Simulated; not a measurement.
Hf (Im-3m, No. 229; start mp-100; high-temperature phase): properties by level of theory

```tsv
level (code)	lattice parameter a (Å)	cohesive energy (eV/atom)
PBE	?	6.23
PBEsol	3.490	6.90
r²SCAN	?	?
```

Task: Some entries are withheld; supply them.

Result: 
- PBE, lattice parameter a (Å): 3.545
- r²SCAN, lattice parameter a (Å): 3.539
- r²SCAN, cohesive energy (eV/atom): 6.15

Caveats: the relaxation could not lower the start's symmetry, so the cell can be a saddle point above a distorted one (PBE, PBEsol, r²SCAN). The program's density-functional and Hartree–Fock values are scalar-relativistic unless marked +SOC, with PAW data made under PBE.

A start named mp-… is a Materials Project structure, which can be a computed phase never made.
